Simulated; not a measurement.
TiCl4 on Si(100)-2x1:H with two OH

Substrate model: Si(100) 2x1 dimer surface, one row of 4 dimers, 5 layers, bottom layer H-capped and fixed, every top atom capped by H; cell 7.7 x 15.3 Å; two neighbouring H replaced by OH; about 5 Å thick over the host's atoms, 24 atoms held; the lower dihydride is canted and the layers over it are shifted sideways by a few tenths of an Å, alike in all states. All values below come from PBE-D3(BJ) (plane waves to 420 eV, PAW). Sampling: 2x1x1 k points. The slab states were run without spin polarisation. No Hubbard U. Results hold for this slab, coverage and mesh. Electronic energies at 0 K: ends relaxed, saddle points by climbing-image NEB or a search from the band's top, no zero-point energy. A partial Hessian shows a single imaginary mode at each top, within the atoms moved. The ends were relaxed from one prepared geometry each.

| step | adsorption (eV) | barrier (eV) | reaction energy (eV) | product desorption (eV) | outcome |
|---|---|---|---|---|---|
| the surface fragment of TiCl4 exchanges a second ligand with a neighbouring O-H group, starting from the surface left by an earlier step (TiCl4 exchanges a ligand with a surface O-H group and HCl forms), after HCl has left | - | - | 0.11 | 0.27 | the path holds the step and a further gradual relaxation: its top lies 0.58 eV over the relaxed start, the energy is near 0.00 eV before the rise and +0.44 eV after the fall, and the fully relaxed end lies at +0.11 eV (the top comes from a saddle search, the energies along the path from an unfinished band) |
| H2O attacks the fragment of TiCl4 (twice exchanged) and HCl forms, starting from the surface left by an earlier step (the surface fragment of TiCl4 exchanges a second ligand with a neighbouring O-H group), after HCl has left | -0.38 | - | 0.42 | 0.32 | the path may hold more than one step: the unfinished band dips on the way, to +0.08 eV against the start (images of the band, not relaxed states; only the highest image climbs, so other tops are lower bounds), and its highest point lies 0.67 eV over the start, 0.67 eV over the lowest state before it and 0.25 eV over the lowest state after it; reaction energy between the relaxed ends +0.42 eV (the top comes from a saddle search, the energies along the path from an unfinished band) |

Negative energies mean that energy is released. Adsorption energies are against the free molecule and the surface state that the step starts from.

Tried once and not found as planned:
- TiCl4, bound to one O-H group, takes the H of a neighbouring group, which it binds too: the H was taken and HCl formed, but Ti let go of the O it was first bound to instead of holding both (formed: O(64)-Ti(a0), H(65)-Cl(a3); broken: O(62)-Ti(a0), O(64)-H(65), Ti(a0)-Cl(a3)).
- H2O attacks the fragment of TiCl4 (once exchanged) and HCl forms: the run ended elsewhere (formed: O(64)-Ti(a0); broken: Ti(a0)-Cl(a4)).
